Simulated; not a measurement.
Amorphous silicon oxide (Si$_{24}$O$_{47}$)

Preparation: random packing, a CHGNet melt and quench, and a DFT relaxation. O atoms were pushed apart under 1.9 Å during the dynamics, to hinder bonds among them. The hot cell started wider than the set density and was brought back towards it in steps. It is the lowest in DFT energy of 2 quenches. It is a model cell: composition and starting density were chosen by hand, and all elements were melted together. No dispersion term was used.

Methods: PBE, scalar-relativistic without spin-orbit coupling; r2SCAN, scalar-relativistic without spin-orbit coupling; HSE06, scalar-relativistic without spin-orbit coupling. Geometry, pressure, stress and energy are those of the PBE run. Its sampling: a 2×2×2 Γ-centred mesh; Fermi-Dirac width 0.02 eV; no spin polarisation. Other functionals are single points at the zone centre (r2SCAN at 500 eV; exact exchange cut at the cell's faces), free to take moments where seeds were set. The usual formal charges leave 2 electrons over, so the level spacing at the Fermi energy parts defect or band states and needn't be the band gap. At PBE the levels at the filled edge of the gap are localised (band-tail or defect states), and the nearest spread-out levels lie 5.2 eV apart at the zone centre.

The number of atoms in the cell is 71. The density (held, not predicted) comes out as 2.20 g/cm^3 and the volume per atom is 102.2 bohr³. The pressure on a 2×2×2 Γ-centred mesh comes out as -0.15 GPa. The largest force and stress component on that mesh (the relaxation ran on the zone centre alone) is 0.25 eV/Å and 1.4 GPa and the energy relative to alpha cristobalite + silicon (lowest mix at this level among the phases computed, not always the ambient ones) comes out as 15.3 kJ/mol of atoms. The level spacing at the Fermi energy on a 2×2×2 Γ-centred mesh (PBE) is 1.48 eV. The level spacing at the Fermi energy at the zone centre (PBE) is 1.67 eV. The level spacing at the Fermi energy at the zone centre (r2SCAN) is 2.00 eV and the level spacing at the Fermi energy at the zone centre (HSE06) is 2.63 eV.

Bonds are counted up to Si-Si 2.60 Å, Si-O 1.98 Å, O-O 1.58 Å. Two cations that share two anions don't count as bonded, nor two that share one unless they lie closer than Si-Si 2.38 Å.

```
Property                                                          Value
---------------------------------  ------------------------------------
Mean coordination of Si by anions            3.96 (1 with 3, 23 with 4)
Mean coordination of O                       2.02 (46 with 2, 1 with 3)
Mean Si-O bond                     1.646 Å (spread 0.043 Å, 95 counted)
Bond angle at Si                               mean 109.2°, spread 5.9°
```

Its density started from a set value of 2.20 g/cm³. The quench (nominally 400 K/ps over its main leg) was far faster than any real one, so the model tends to hold more defects than a real film. Values belong to this one cell and scatter from quench to quench. The volume was held where the preparation left it, at a PBE pressure of -0.2 GPa (tension). Stress components on the final sampling reach 1.4 GPa. On a 2×2×2 Γ-centred mesh force components of up to 0.25 eV/Å stay, since the relaxation ran on the zone centre alone.
